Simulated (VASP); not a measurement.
Li2S: energy against strain

Li2S (antifluorite, Fm-3m, 15.066 Å³/atom and stress up to 0.02 GPa in the relaxed cell, cube axes along x, y and z) under an equal strain ε along x and y, with z held. PBEsol in VASP (plane waves, PAW), 600 eV, 10×10×10 Γ-centred mesh, Gaussian smearing 0.05 eV; ions are relaxed, or left where forces stay under 0.02 eV/Å, within the symmetry of each cell.

Here s stands for strain and y for E less E0.

```
strain (%)  E less E0 (meV/atom)
----------  --------------------
-3.00                          ?
-1.50                       2.73
-1.00                       1.29
-0.50                       0.38
0.00                        0.00
0.50                        0.11
1.00                        0.72
1.50                        1.80
```

Fit y of the 7 rows that show it with a parabola. Least squares gives y = -0.004 - 0.3000·s + 1.0086·s². Residuals (row less fit): 0.015, -0.015, -0.018, 0.004, 0.012, 0.015, -0.015; standard error 0.019 (degrees of freedom: 4). Twice the quadratic coefficient over the volume, 2 × 1.0086 meV × 10⁴ × 0.1602 / 15.066 Å³, is the elastic constants 2(C11 + C12) = 215 ± 2 GPa (± standard error of the fit, which holds the terms cut off). The linear term is mostly not a real stress in the starting cell: at a fixed cutoff the plane-wave basis grows with the cell, which lowers the energy on stretching (Pulay stress).

Problem. Estimate the missing y (s = -3.00); what did the run itself give?

Solution. y = -0.004 - 0.3000 × (-3.0) + 1.0086 × (-3.0)² = 9.973 meV/atom. The calculation gives 10.41 meV/atom, 0.437 meV/atom above the prediction (4.2 % of the range of y in the table). The row lies outside the fitted rows, so this is an extrapolation. From the scatter of the fitted rows alone, a prediction at this place has a standard error of 0.071 meV/atom, so the miss is 6.2 times that.

A polynomial of degree 3 through the 12 other runs of the series gives 10.41 there, so most of the miss is curvature that the fit leaves out. Rows are the converged runs of the series near zero and its far end, less any whose ions stayed unrelaxed beside relaxed ones; series whose fitted rows scatter by over a few per cent of the range, as at a crossing or softening among them, aren't shown in this form. Most that stay on the fit to the last digits aren't either.
